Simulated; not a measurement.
Step by step: formation energy of Al12Si7O32 (Cm) from the elements

Subject: the formation energy of Al12Si7O32 (Cm) from the elements. Reaction: 7 Si (diamond) + 12 Al (fcc) + 16 O2 (gas) → Al12Si7O32 (Cm). Negative: the products are lower in energy. The value is per atom of the solid.

Al12Si7O32 (Cm), 51 atoms in the cell; this is a structure built by hand that this text hasn't matched to a measured one. Conventional cell: a = 11.1236 Å, b = 11.1322 Å, c = 7.8664 Å, α = 90.00°, β = 91.32°, γ = 90.00°.

Method: PAW, neutral cells at 0 K with nuclei at rest, on structures from PBE. The program runs with its default PAW set. Other levels take these structures. The lattices are those relaxed with PBE, so at other levels the solids can be strained. Larger cells are relaxed from a start prepared with the learned potential CHGNet, on a coarser mesh till forces fall under 0.03 eV/Å, which some starts already meet. A dispersion term (D3(BJ), or D4 for r2SCAN) was computed beside these levels and is taken off wherever the name lacks it.

Total energies of the cells in eV, at zero smearing width. They compare only within one column; the weights balance every element.

```json
[
 {"cell": "Al12Si7O32 (Cm)", "atoms": "51", "weight": "+1", "r2SCAN": "-29225.32760"},
 {"cell": "Si (diamond)", "atoms": "2", "weight": "−7/2", "r2SCAN": "-1278.13039"},
 {"cell": "Al (fcc)", "atoms": "1", "weight": "−12", "r2SCAN": "-540.40590"},
 {"cell": "O2 (gas)", "atoms": "2", "weight": "−16", "r2SCAN": "-1131.96020"}
]
```

r2SCAN: (-29225.32760) − 7/2 × (-1278.13039) − 12 × (-540.40590) − 16 × (-1131.96020) = -155.637 eV; dividing by 51 atoms gives -3.05 eV/atom.

What follows from the r2SCAN value: A formula unit of Al12Si7O32 has 51 atoms, so it forms with -3.0517 × 51 = -155.637 eV, or -15016.6 kJ/mol at 96.485 kJ/mol per eV.
